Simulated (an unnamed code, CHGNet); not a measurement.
HgO (P3₁21, No. 152, 6 atoms in the cell; start mp-7826; the hexagonal, cinnabar-type form, not the common orthorhombic montroydite): lattice constant a by level of theory

No measured value is used here.

```json
[
 {"level (code)": "CHGNet 0.3.0", "value (Å)": "3.725"},
 {"level (code)": "LDA (unnamed code)", "value (Å)": "?"},
 {"level (code)": "PBE (unnamed code)", "value (Å)": "3.809"},
 {"level (code)": "PBEsol (unnamed code)", "value (Å)": "3.614"},
 {"level (code)": "PBE-D4 (unnamed code)", "value (Å)": "3.661"}
]
```

Task: Complete the blanks.

Result: 
- LDA (unnamed code), value (Å): 3.522

Density-functional levels without +SOC have no spin–orbit coupling. CHGNet 0.3.0, LDA, PBE, PBEsol, PBE-D4: the relaxation could not lower the start's symmetry, so the cell can be a saddle point above a distorted one. The unnamed code's density-functional and Hartree–Fock values are scalar-relativistic unless marked +SOC, with PAW data made under PBE.

Machine-learned potentials (CHGNet 0.3.0) are trained on DFT data: a solid inside that data is no test of them.

A start named mp-… is a Materials Project structure, which need not be a measured phase.
